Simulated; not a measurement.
# Mg2Si under a change: 2 layers

Take Mg₂Si (space group Fm-3m, No. 225; a = 6.3260 Å) as the base. Axes: x, y, z lie along the cube axes.

The change: a free-standing slab of 2 layers (6 atoms, 3 a layer) is cut normal to [111], with 15 Å of vacuum and the in-plane cell held at bulk.

The values are results of plane-wave PAW DFT at the PBEsol level (unnamed code 420 eV), no SOC, not measurements. k-mesh 9×9×1 (Γ-centred); smearing 0.05 eV (Fermi–Dirac), for the changed cell.

```json
[
 {"quantity": "shortest interatomic distance", "base": "2.739 Å", "changed": "2.666 Å", "shift": "-0.073 Å"},
 {"quantity": "band gap", "base": "0.12 eV", "changed": "0.67 eV", "shift": "+0.55 eV"},
 {"quantity": "gap character", "base": "–", "changed": "indirect, Γ → M", "shift": "–"},
 {"quantity": "smallest direct gap", "base": "1.87 eV", "changed": "1.28 eV", "shift": "-0.599 eV"},
 {"quantity": "valence-band top at Γ (three highest levels, from the VBM)", "base": "0.00, 0.00, 0.00 eV", "changed": "0.00, 0.00, -0.33 eV", "shift": "–"},
 {"quantity": "excess energy per area of both faces (slab less bulk energy over the cell's area: twice a surface energy) (uncertain by up to 0.06 J/m²)", "base": "–", "changed": "1.34 J/m²", "shift": "–"},
 {"quantity": "thickness between the outermost nuclei", "base": "–", "changed": "5.11 Å", "shift": "–"},
 {"quantity": "change of the spacing d23 from its bulk value of 0.913 Å", "base": "–", "changed": "+11.5 %", "shift": "–"}
]
```

Final structure:

```xyz
6
Lattice="4.4731 0.0000 0.0000 2.2366 3.8738 0.0000 0.0000 0.0000 20.4784" Properties=species:S:1:pos:R:3 pbc="T T T"
Mg     3.3548     0.6456     7.6827
Si     1.1183    -0.6456     8.3463
Mg     5.5914     1.9369     9.3648
Mg     5.5914    -0.6456    11.1137
Si     3.3548    -1.9369    12.1322
Mg     7.8280     0.6456    12.7958
```

Cost of the whole job for the changed cell (relaxation, final SCF and bands): roughly 28 core-seconds.

Slab and bulk use different k-meshes, which limits the precision of the excess energy. Whether these cells are dynamically stable was not tested. The zero or small gap of Mg2Si can change with the level of theory. k-point labels follow each cell's own Brillouin zone.
